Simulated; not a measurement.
## SrO: tensor shear ε_xy = +0.29 %

Start from SrO in the rock salt structure (space group Fm-3m, No. 225; a = 5.195 Å). Axes: x, y, z lie along the cube axes.

The change: a pure shear with ε_xy = ε_yx = 0.0029, atoms relaxed at fixed cell.

All numbers come from plane-wave PAW DFT at the PBE level (unnamed code 420 eV), scalar-relativistic without spin-orbit coupling. k-mesh 11×11×11 (Γ-centred); smearing 0.05 eV (Fermi–Dirac).

The volume per atom stays 17.52 Å³ and the shortest interatomic distance remains 2.597 Å. The energy stays essentially unchanged and the pressure (mean of the normal stresses, compression positive) stays 0.00 GPa. The band gap is nearly the same (3.33 eV against 3.32 eV) (an upper bound: an edge found on the path is not a true extremum; the changed cell) and the stress (xx, yy, zz, yz, xz, xy; compression positive) is (0.01, 0.01, 0.00, 0.00, 0.00, -0.32) GPa.

Final structure:

```
CELL_PARAMETERS angstrom
      0.00753     2.59746     2.59746
      2.59746     0.00753     2.59746
      2.60499     2.60499     0.00000
ATOMIC_POSITIONS crystal
  Sr 0.00000 0.00000 0.00000
  O  0.50000 0.50000 0.50000
```

The cells carry an imposed strain or load. Stability against distortions was not tested.
